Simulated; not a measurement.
## What Y → La does to Y

The reference is Y in the hcp (Mg type) structure (space group P6_3/mmc, No. 194; a = 3.683 Å, c = 5.698 Å).

Modification: full substitution Y → La, then cell and atoms are relaxed. The result is La held in Y's hcp structure, a hypothetical cell: at ambient conditions La is double hcp (dhcp).

The values are results of r2SCAN, PAW, 500 eV (scalar-relativistic without spin-orbit coupling), earlier PAW set, not measurements. Γ-centred 14×14×8 mesh, Fermi–Dirac width 0.05 eV, for the changed cell.

```yaml
density: 6.07 g/cm³ (base 4.41 g/cm³)
lattice_parameter_a: 7.208 bohr (base 6.959 bohr)
c/a ratio: 1.581 (base 1.547)
shortest_interatomic_distance: 7.056 bohr (base 6.718 bohr)
band_gap: zero (base zero)
```

Cost of the whole job for the changed cell (relaxation, final SCF and bands): around 2.4 core-minutes (rough).

Whether these cells are dynamically stable was not tested. The final runs are not spin-polarised.
